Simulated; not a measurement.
The parent structure is Cd in the hcp (Mg type) structure (space group P6_3/mmc, No. 194; close-packed planes stacked along the Cartesian z axis).

```
CELL_PARAMETERS angstrom
      2.96202     0.00000     0.00000
     -1.48101     2.56519     0.00000
      0.00000     0.00000     5.79795
ATOMIC_POSITIONS crystal
  Cd 0.33333 0.66667 0.75000
  Cd 0.66667 0.33333 0.25000
```

The values are results of r2SCAN, without spin-orbit coupling, not measurements.

One change was made to it. Results:

The shortest interatomic distance goes up by 0.023 Å, from 2.962 Å to 2.985 Å; the density falls by 0.426 g/cm³ (8.47 g/cm³ → 8.05 g/cm³); the c/a ratio goes up by 0.056 to 2.013.

### Question
What was done to the base?
A) pressure 0.3 GPa
B) pressure 0.7 GPa
C) pressure −2 GPa
D) pressure −1 GPa
E) pressure 10 GPa

### Answer
C, pressure −2 GPa. For comparison, the shortest interatomic distance in the other runs: pressure 10 GPa gives 2.903 Å; pressure 0.7 GPa gives 2.955 Å; pressure 0.3 GPa gives 2.959 Å; pressure −1 GPa gives 2.973 Å.

Load acts through the strain it causes; cell and atoms are relaxed under it. Whether these cells are dynamically stable was not tested. Competing high-pressure phases were not computed. No dispersion term is included.
